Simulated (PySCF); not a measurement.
PySCF 2.14.0, PBE0/def2-svp: Si(Cl)3(NHiPr) (CC(C)N[Si](Cl)(Cl)Cl), 16 atoms. The geometry is a generated start, not checked to be a minimum at this level.

```
Property                                       Value
-------------------------------  -------------------
task                             energy and gradient
method                                          pbe0
basis                                       def2-svp
mol.max_memory                               7000 MB
mf.init_guess                        minao (default)
mf.DIIS                              CDIIS (default)
mf.diis_space                            8 (default)
mf.conv_tol                          1e-09 (default)
mf.grids.level                           3 (default)
basis functions (reference run)                  168
grid points (reference run)                   210544
```

```xyz
16

C     -1.3186     0.4325    -1.3209
C     -0.4421    -0.2897    -0.3019
C     -1.2539    -0.7438     0.9117
N      0.6413     0.5983     0.0985
Si     2.2654     0.2092     0.4284
Cl     2.6232    -0.3172     2.3595
Cl     2.7875    -1.3345    -0.7546
Cl     3.3632     1.8536     0.0212
H     -2.0724    -0.2423    -1.7164
H     -1.8195     1.2799    -0.8546
H     -0.7098     0.7980    -2.1444
H      0.0145    -1.1652    -0.7735
H     -0.6068    -1.2394     1.6315
H     -2.0301    -1.4387     0.6042
H     -1.7216     0.1118     1.3955
H      0.2797     1.4874     0.4159
```
Charge 0, spin multiplicity 1.

The reference run uses exact four-centre integrals. One run each, on a shared machine, so no times are given.

Settings tried, all else as in the reference:
- density fitting, auxbasis = autoaux
- density fitting, auxbasis = def2-universal-jfit
- density fitting of J alone, exact K
- density fitting

Problem. Which settings reproduce the reference to 1.0 meV/atom in energy, 10 meV/Å in forces (largest component)?

Solution. Within it: density fitting; density fitting of J alone, exact K; density fitting, auxbasis = autoaux. Outside: density fitting, auxbasis = def2-universal-jfit.

```tsv
setting	energy against the reference	difference in forces (largest component)
density fitting	−0.10 meV/atom	0.74 meV/Å
density fitting of J alone, exact K	−0.26 meV/atom	0.75 meV/Å
density fitting, auxbasis = autoaux	+0.11 meV/atom	4.7 meV/Å
density fitting, auxbasis = def2-universal-jfit	+3300 meV/atom	980 meV/Å
```

Total energies are compared; such shifts often cancel in part in energy differences. def2-universal-jfit is made for Coulomb alone and misses functions that exchange needs. Also tried and not ranked: density fitting, auxbasis = def2-universal-jkfit (same energy as a listed run); COSX exchange (sgx_fit, pjs) with fitted J, mf.with_df.grids_level_i = 1, mf.with_df.grids_level_f = 1 (gradient came out as NaN); COSX exchange (sgx_fit, pjs) with fitted J, mf.with_df.grids_level_i = 1, mf.with_df.grids_level_f = 2 (default) (gradient came out as NaN); COSX exchange (sgx_fit, pjs) with fitted J, mf.with_df.grids_level_i = 1, mf.with_df.grids_level_f = 3 (gradient came out as NaN); COSX exchange (sgx_fit, pjs) with fitted J, mf.with_df.grids_level_i = 1, mf.with_df.grids_level_f = 4 (gradient came out as NaN). The tolerance is a choice made for this comparison.
